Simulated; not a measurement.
# How the enthalpy of formation of Mo3Si (model structure, started from the D03 type, Fm-3m, No. 225, 4 atoms in the cell) moves with the method

No measured value is used here.

| level (code) | value (eV/atom) |
|---|---|
| PBE | -0.057 |
| PBEsol | ___ |
| PBE-D3(BJ) | -0.110 |

Question: Fill in the missing entries.

Answer: 
- PBEsol, value (eV/atom): -0.099

Each level is taken at its own relaxed cell. The program's density-functional and Hartree–Fock values are scalar-relativistic unless marked +SOC, with PAW data made under PBE.

A model structure was made by putting elements into a prototype or built by hand; it is no filed structure, need not be a known phase, and can be a saddle point held by its symmetry.
